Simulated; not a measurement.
A set of cells, compared by their size of the site moment on Cr.

Cell A: Cr (bcc, Im-3m), 1 atom in the cell, which leaves no room for the antiferromagnetic order of Cr; started with a ferromagnetic moment, k-point mesh 28×28×28 on the run's own vectors.
```
CELL_PARAMETERS angstrom
     -1.42417     1.42417     1.42417
      1.42417    -1.42417     1.42417
      1.42417     1.42417    -1.42417
ATOMIC_POSITIONS crystal
  Cr 0.00000 0.00000 0.00000
```

Cell B: Cr (bcc, Im-3m), 2 atoms in the cell; moments up on 1 and down on 1 atoms, k-point mesh 20×20×20 on the run's own vectors.
```yaml
crystal:
  lattice:
    - [2.86405, 0.00000, 0.00000]
    - [0.00000, 2.86405, 0.00000]
    - [0.00000, 0.00000, 2.86405]
  atoms:
    - { symbol: Cr, position: [0.00000, 0.00000, 0.00000] }
    - { symbol: Cr, position: [0.50000, 0.50000, 0.50000] }
```
Directions of the spins with PBE, in the order of the atoms (0 for none): + -.

Plane-wave PAW calculations with the program, its PAW set soft_1, cutoff 420 eV, 500 eV for r2SCAN. The structures are at rest with PBE; other levels are single points on them. Neutral cells; Fermi-Dirac smearing of at most 0.10 eV in the solids, energies taken to zero width. The lattices are those relaxed with PBE, so at other levels the solids can be strained, which adds to the spread. No search over spin orders was made beyond those shown. A dispersion term ran beside these levels; it doesn't touch the electrons. Spin density integrated in a sphere around each atom; mean over the atoms, with the range where they differ.

**Question.** What does r2SCAN give for the size of the site moment on Cr of each cell (μB)?

**Answer.** 
```json
[
 {"cell": "A", "r2SCAN": "0.00"},
 {"cell": "B", "r2SCAN": "2.05"}
]
```

With r2SCAN the value of B exceeds that of A by 2.05 μB.

**Question.** Does the picture change with the functional?

**Answer.** 
```tsv
cell	PBE
A	0.00
B	0.95
```

With PBE the value of B exceeds that of A by 0.95 μB.
